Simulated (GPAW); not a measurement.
A self-consistent single point of Y₂CN₂O₂ (P-3m1, 7 atoms in the cell) with GPAW.

Method of the run: LDA (Perdew-Wang 92), GPAW PAW datasets LDA (gpaw-data 1.0.1) (plane waves; GPAW 25.7.0).

```
CELL_PARAMETERS angstrom
      3.66940     0.00000     0.00000
     -1.83470     3.17779     0.00000
      0.00000     0.00000     8.10351
ATOMIC_POSITIONS crystal
  Y  0.33333 0.66667 0.67752
  Y  0.66667 0.33333 0.32248
  C  0.00000 0.00000 0.00000
  N  0.00000 0.00000 0.15015
  N  0.00000 0.00000 0.84985
  O  0.33333 0.66667 0.39666
  O  0.66667 0.33333 0.60334
```

Reference input (self-consistent single point, DFT PBEsol, plane waves, GPAW PAW datasets PBEsol (made by gpaw-setup)): mode = pw; ecut = 900 eV; xc = PBEsol; kpts = 7 7 3; mesh shift (steps) = 0 0 0; occupations.name = fermi-dirac; occupations.width = 0 eV; nbands = -8; convergence.forces = 0.001 eV/Å; convergence.bands = -6; symmetry.symmorphic = false; symmetry.tolerance = 0.0005. This run's input differs from it in these lines:

```diff
@@ -18,3 +18,3 @@
 calc = GPAW(mode={'name': 'pw', 'ecut': 900},
-            xc='PBEsol',
+            xc='LDA',
             kpts=(7, 7, 3),
```

Its files differ too (potentials: GPAW PAW datasets LDA (gpaw-data 1.0.1)).

Output, abridged:

```
     iter     time        total  log10-change:
                         energy   eigst   dens  force
iter:   1 --:--:--   -74.515667   +0.43
iter:   2 --:--:--   -72.598378   -0.79  -0.86
iter:   3 --:--:--   -67.311236   +0.04  -0.90
iter:   4 --:--:--   -67.360416   -1.30  -1.27
iter:   5 --:--:--   -67.516320   -0.95  -1.29
iter:   6 --:--:--   -67.404723   -0.40  -1.45
iter:   7 --:--:--   -67.081279   -1.62  -1.55
iter:   8 --:--:--   -66.952309   -1.42  -1.74
iter:   9 --:--:--   -66.954784   -2.88  -2.47
iter:  10 --:--:--   -66.950456c  -2.95  -2.43
iter:  11 --:--:--   -66.948393c  -2.76  -2.57
iter:  12 --:--:--   -66.948001c  -4.30  -2.94
iter:  13 --:--:--   -66.947945c  -4.73  -3.02
iter:  14 --:--:--   -66.947996c  -4.51  -3.09
   [... 5 lines left out ...]
iter:  20 --:--:--   -66.947820c  -5.78  -3.81
iter:  21 --:--:--   -66.947818c  -6.99  -3.93
iter:  22 --:--:--   -66.947818c  -5.28  -3.96
iter:  23 --:--:--   -66.947812c  -5.88  -3.95
iter:  24 --:--:--   -66.947812c  -6.86  -4.32c
iter:  25 --:--:--   -66.947814c  -6.04  -4.40c
iter:  26 --:--:--   -66.947812c  -6.11  -4.14c
iter:  27 --:--:--   -66.947811c  -7.55c -4.78c
iter:  28 --:--:--   -66.947811c  -8.00c -4.89c -3.05c
Converged after 28 iterations.

Dipole moment: (-0.000000, 0.000000, 0.000000) |e|*Ang

Energy contributions relative to reference atoms: (reference = -191992.140408)

Kinetic:        +61.560239
Potential:      -64.792896
External:        +0.000000
XC:             -63.741628
Entropy (-ST):   +0.000000
Local:           +0.026474
SIC:             +0.000000
--------------------------
Free energy:    -66.947811
Extrapolated:   -66.947811

Showing only first 2 kpts
 Kpt  Band  Eigenvalues  Occupancy
  0    22      4.76467    2.00000
  0    23      4.76467    2.00000
  0    24      8.52442    0.00000
  0    25     10.06308    0.00000

  1    22      4.74548    2.00000
  1    23      4.74550    2.00000
  1    24      8.65333    0.00000
  1    25     10.08638    0.00000

Fermi level: 6.64455

Gap: 3.760 eV
Transition (v -> c):
   [... lines left out ...]
  1 Y     0.00000    0.00000    0.16344
  2 C    -0.00000   -0.00000    0.00000
  3 N     0.00000    0.00000    1.05956
  4 N     0.00000    0.00000   -1.05956
  5 O     0.00000    0.00000    0.04244
  6 O     0.00000   -0.00000   -0.04244

Stress tensor:
     0.020766     0.000000     0.000000
     0.000000     0.020766     0.000000
     0.000000     0.000000    -0.003568
Stress (GPa, Voigt): [ 3.327   3.327  -0.5717  0.      0.      0.    ]
```

The run converged in 28 iterations. GPAW prints stress with tension positive. Against the reference run the largest force goes from 1.422 to 1.060 eV/Å and the gap on the mesh goes from 3.943 to 3.760 eV.

At such cutoffs GPAW's stress carries a finite-basis (Pulay) error, which enters relaxed cells too; its log prints stress with tension positive.

The starting cell comes from a database of computed structures (which also holds hypothetical and non-ambient phases and stackings), without a prior relaxation at this level. Its lattice was rescaled by a random factor within 2.5 % of one. Forces in this geometry exceed 1 eV/Å.

Cost on one core of a shared machine: roughly 2 min.
